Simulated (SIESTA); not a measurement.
SIESTA run on Ca₂AsI (R-3m, lowered to R3m at the start by the displaced atom; 4 atoms in the cell): relaxation of the atoms.

Method: LDA PW92, numerical atomic orbitals DZP, PseudoDojo LDA standard norm-conserving potentials (rewritten from UPF to PSML) run with SIESTA 5.4.2.

The change in words: one atom moved by 0.15 angstrom; MD.TypeOfRun: default → Broyden; MD.Steps: default → 40; MD.MaxForceTol: default → 0.001 eV/Ang. Reference geometry:
```yaml
crystal:
  lattice:
    - [2.20485, 1.27297, 7.47320]
    - [-2.20485, 1.27297, 7.47320]
    - [0.00000, -2.54594, 7.47320]
  atoms:
    - { symbol: Ca, position: [0.23128, 0.23128, 0.23128] }
    - { symbol: Ca, position: [0.76872, 0.76872, 0.76872] }
    - { symbol: As, position: [0.50000, 0.50000, 0.50000] }
    - { symbol: I, position: [0.00000, 0.00000, 0.00000] }
```

Reference input (self-consistent single point, DFT, LDA PW92, numerical atomic orbitals DZP, PseudoDojo LDA standard norm-conserving potentials (rewritten from UPF to PSML)): XC.functional = LDA; XC.authors = PW92; potentials = PseudoDojo LDA standard; PAO.BasisSize = DZP; PAO.EnergyShift = 0.01 Ry; MeshCutoff = 400 Ry; kgrid.MonkhorstPack = 7 7 7; OccupationFunction = FD; ElectronicTemperature = 10 K; MaxSCFIterations = 150; SCF.Mixer.Method = Pulay; SCF.Mixer.Weight = 0.25. This run's input differs from it in these lines:

```diff
@@ -19,3 +19,3 @@
 %block AtomicCoordinatesAndAtomicSpecies
-    -0.000000000   -0.000000437    9.798702250  1
+     0.000000000   -0.000000450   10.082179204  1
     -0.000000000   -0.000001453   32.568201574  1
@@ -44,2 +44,5 @@
 Diag.ParallelOverK           true
+MD.TypeOfRun                 Broyden
+MD.Steps                     40
+MD.MaxForceTol               0.001 eV/Ang
 WriteForces                  true
```

Output (repeated stretches shortened):

```
        iscf     Eharris(eV)        E_KS(eV)     FreeEng(eV)     dDmax    Ef(eV) dHmax(eV)
   scf:    1    -5335.163827    -5341.142656    -5341.142656  1.345399 -4.437033  6.590676
   scf:    2    -5343.404947    -5342.425889    -5342.425889  0.146442 -3.365973  2.380354
   scf:    3    -5342.859315    -5342.733025    -5342.733025  0.198474 -3.267125  0.916943
   scf:    4    -5342.736294    -5342.742373    -5342.742373  0.066337 -3.262572  0.557549
   scf:    5    -5342.756657    -5342.752466    -5342.752466  0.031185 -3.265168  0.027156
   [... 2 lines left out ...]
   scf:    8    -5342.752513    -5342.752513    -5342.752513  0.000434 -3.263885  0.003903
   scf:    9    -5342.752514    -5342.752513    -5342.752513  0.000159 -3.263912  0.000244
   scf:   10    -5342.752513    -5342.752513    -5342.752513  0.000015 -3.263828  0.000155
   scf:   11    -5342.752513    -5342.752513    -5342.752513  0.000002 -3.263829  0.000157
SCF Convergence by DM+H criterion
max |DM_out - DM_in|         :     0.0000017230
max |H_out - H_in|      (eV) :     0.0001568042
SCF cycle converged after 11 iterations

Using DM_out to compute the final energy and forces

siesta: E_KS(eV) =            -5342.7525

siesta: E_KS - E_eggbox =     -5342.7525

siesta: Atomic forces (eV/Ang):
     1   -0.000000   -0.000001   -0.713185
     2    0.000000    0.000001    0.179959
     3    0.000000   -0.000001    0.392427
     4   -0.000000   -0.000000    0.140395
   Tot   -0.000000   -0.000000   -0.000403
   Max    0.713185
   Res    0.244051    sqrt( Sum f_i^2 / 3N )
   Max    0.713185    constrained

Stress tensor Voigt[x,y,z,yz,xz,xy] (kbar):       -9.92       -9.92        2.51        0.00        0.00        0.00
(Free)E + p*V (eV/cell)    -5342.2990
   [... lines left out ...]
outcell: Cell volume (Ang**3)        :    125.8500
        iscf     Eharris(eV)        E_KS(eV)     FreeEng(eV)     dDmax    Ef(eV) dHmax(eV)
siesta: FreeEng =     -5342.791807
siesta: Cell volume =        125.849988 Ang**3
siesta:           9.84722044          9.84931325  kBar
   [... lines left out ...]
               5Pdxy   5Pdyz   5Pdz2   5Pdxz   5Pdx2-y2
   4  6.765   1.693   0.102   1.558   1.509   1.558   0.090   0.116   0.090
              0.006   0.013   0.011   0.013   0.006

mulliken: Qtot =       42.000

Mulliken Atomic Populations:
Atom #   charge [q] valence [e]  Species
     1     0.305190    9.694810  Ca
     2     0.305232    9.694768  Ca
     3    -0.845915   15.845915  As
     4     0.235493    6.764507  I
 Total    -0.000000
```

The run converged. 

Summary of the result:
- Free energy E − TS = -5342.7918 eV
- Top of the valence band (on the code's own zero) = -3.75 eV
- Gap on the k-point mesh = 0.88 eV
- Pressure = 0.98 GPa
- Relaxation steps = 8

The starting cell comes from a database of computed structures (which also holds hypothetical and non-ambient phases and stackings), without a prior relaxation at this level. Its lattice was rescaled by up to half a per cent. For this run, on top of that: one atom moved by 0.15 angstrom. Spin-orbit coupling is off. Values carry the incompleteness of an atom-centred basis. The Ca basis has no d shell, which can raise the gap. Mulliken charges depend strongly on the basis: the positive charge on iodine is an artefact of this analysis, since iodine is an anion here.

Cost on one core of a shared machine: roughly 7 min.
